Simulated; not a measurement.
The reference is KNbO₃ (space group P4mm, No. 99; a = 3.9920 Å, c = 4.2285 Å). Axes: x, y, z lie along a, b, c of the conventional cell.

Computed with PBE (PAW; 420 eV plane waves; spin-orbit coupling left out), earlier PAW set.

Strains are applied to the cell and any free atomic positions relax; under biaxial strain the out-of-plane vector relaxes too.

One change was made to it. Results:

```json
[
 {"quantity": "energy relative to the base (free energy F)", "base": "0 meV/atom", "after": "+2.7 meV/atom"},
 {"quantity": "pressure (mean of the normal stresses, compression positive)", "base": "0.00 GPa", "after": "-2.12 GPa"}
]
```

Problem. Name the change that was made.
A) biaxial strain +0.52 %, plane normal [001], relaxed out of plane
B) uniaxial strain ε_yy = +1.43 %
C) isotropic strain −2.40 %

Solution. B, uniaxial strain ε_yy = +1.43 %. For comparison, the energy relative to the base in the other runs: isotropic strain −2.40 % gives +31 meV/atom; biaxial strain +0.52 %, plane normal [001], relaxed out of plane gives +0.6 meV/atom.

No phonon test of stability was made. This is not the structure that KNbO3 has at room temperature and ambient pressure.
